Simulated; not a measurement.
Time series of an NVE run of Ta (bcc), cell Ta54, with the crystal as the starting point, held near 4 GPa [in the run: it stayed crystalline; density 16.64 g/cm³]. These are PBE (plane waves, PAW) values and carry that method's errors. Free energies are counted from the first row's. On the run's last frame a denser k-mesh moved the forces by 0.077 eV/Å rms, the static pressure by -0.36 GPa and the free energy by 11 meV/atom, which is about how far such values are converged.

| t (fs) | F − F0 (eV) | E_kin (eV) | P (GPa) |
|---|---|---|---|
| 0.0 | 0.000 | 2.038 | 3.97 |
| 112.0 | -0.109 | 2.146 | 3.94 |
| 224.0 | -0.044 | 2.082 | 3.99 |
| 336.0 | 0.225 | 1.813 | 4.06 |
| 448.0 | 0.067 | 1.971 | 4.03 |
| 560.0 | -0.247 | 2.284 | 3.95 |
| 672.0 | -0.004 | 2.042 | 3.99 |
| 784.0 | 0.107 | 1.931 | 4.04 |
| 896.0 | -0.181 | 2.218 | 3.98 |
| 1008.0 | -0.160 | 2.198 | 3.98 |
| 1120.0 | 0.026 | 2.011 | 4.01 |
| 1232.0 | -0.249 | 2.286 | 3.93 |
| 1344.0 | -0.256 | 2.293 | 3.90 |
| 1456.0 | -0.041 | 2.077 | 3.95 |
| 1568.0 | -0.113 | 2.150 | 3.94 |
| 1680.0 | -0.164 | 2.201 | 3.94 |
| 1792.0 | 0.157 | 1.880 | 4.06 |
| 1904.0 | 0.188 | 1.849 | 4.05 |
| 2016.0 | -0.092 | 2.129 | 4.00 |
| 2128.0 | 0.201 | 1.837 | 4.08 |
| 2240.0 | 0.002 | 2.035 | 4.01 |
| 2352.0 | -0.002 | 2.039 | 4.01 |
| 2464.0 | -0.136 | 2.173 | 4.01 |
| 2576.0 | 0.009 | 2.028 | 3.99 |
| 2688.0 | -0.158 | 2.194 | 3.94 |
| 2800.0 | -0.147 | 2.184 | 3.96 |
| 2912.0 | -0.110 | 2.147 | 3.95 |
| 3024.0 | -0.039 | 2.075 | 4.00 |
| 3136.0 | -0.207 | 2.244 | 4.00 |
| 3248.0 | 0.056 | 1.981 | 4.04 |
| 3360.0 | 0.119 | 1.918 | 4.10 |
| 3472.0 | -0.070 | 2.107 | 4.02 |
| 3584.0 | -0.219 | 2.256 | 3.98 |
| 3696.0 | -0.002 | 2.039 | 4.05 |
| 3808.0 | 0.040 | 1.997 | 4.06 |
| 3920.0 | -0.229 | 2.265 | 4.02 |
| 4032.0 | 0.008 | 2.029 | 4.04 |
| 4144.0 | 0.179 | 1.858 | 4.05 |
| 4256.0 | -0.094 | 2.131 | 3.94 |
| 4368.0 | 0.027 | 2.010 | 4.00 |
| 4480.0 | 0.093 | 1.943 | 3.99 |
| 4592.0 | -0.125 | 2.161 | 3.94 |
| 4704.0 | -0.098 | 2.134 | 4.00 |
| 4816.0 | 0.141 | 1.896 | 4.06 |
| 4928.0 | -0.179 | 2.215 | 3.97 |
| 5040.0 | -0.088 | 2.124 | 4.05 |
| 5152.0 | -0.057 | 2.093 | 3.99 |
| 5264.0 | -0.207 | 2.243 | 3.97 |
| 5376.0 | -0.249 | 2.285 | 3.95 |
| 5488.0 | -0.185 | 2.220 | 3.98 |
| 5600.0 | -0.026 | 2.062 | 4.01 |
| 5712.0 | -0.176 | 2.212 | 3.94 |
| 5824.0 | -0.138 | 2.174 | 4.03 |
| 5936.0 | 0.007 | 2.029 | 4.04 |
| 6048.0 | -0.019 | 2.055 | 3.99 |

Q: Estimate the mean temperature and pressure of the run and judge its energy conservation.

A: With 3N − 3 = 159 degrees of freedom, T = 2⟨E_kin⟩/((3N − 3)k_B) = 303 K over all steps; mean pressure 4.00 ± 0.01 GPa; F + E_kin drifts by -0.01 meV/atom per ps, negligible against the kinetic energy of 38 meV/atom.
